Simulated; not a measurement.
# N on the (111) surface of silicon (2x2 Si adatom at T4; a constructed slab, bottom: 4 H on 4 bottom sites), one in a cell of 52 Å², started at the site 'over Si at depth 1.3 Å'

Computed with PBE (plane waves to 420 eV, PAW).

Model: 38-atom slab, 12.9 Å thick at the start with caps and adatoms under the adsorbate (thin: gaps and levels are the slab's own), 3x3x1 mesh, Fermi-Dirac 0.01 eV, dipole correction, 20 atoms held, the rest relaxed; held to the start's symmetry, so lower structures may exist; spin-polarised, ending with about 1.0 μB a cell; orders that need a larger cell were not tried, no spin-orbit, no U, no dispersion correction. At the end it is bonded to 2 Si. In PBE it is, or lies within 0.03 eV of, the lowest of the starts that converged.

```
Item                                                                                                                                                               Value
--------------------------------------------------------------------------------------  --------------------------------------------------------------------------------
adsorption energy against ½ N2(g)                                                                                                                               -0.20 eV
gap of the slab on its k-mesh                                                                                                                                    0.45 eV
highest filled level below the top vacuum level                                                                                                                  5.17 eV
change of the step from the bottom to the top vacuum level, against the clean slab                                                                               0.32 eV
energy released by relaxation                                                                                                                                    2.95 eV
height of the binding atom over the mean of the host atoms within 0.3 Å of the top one                                                                        0.453 bohr
magnetic moment of the cell                                                                                                                                      1.00 μB
nearest host atoms of the binding atom                                                                                          Si at 1.67 Å, Si at 1.71 Å, Si at 3.11 Å
largest move of a host atom                                                                                                                                       0.53 Å
caution                                                                                 the clean host was not checked against rearrangement in a larger or rattled cell
note                                                                                                     in the relaxation the adsorbate left its starting site by 0.6 Å
cost                                                                                                                                             roughly 40 core-minutes
```

A negative adsorption energy means that the adsorbate is more stable on the surface than in its reference.
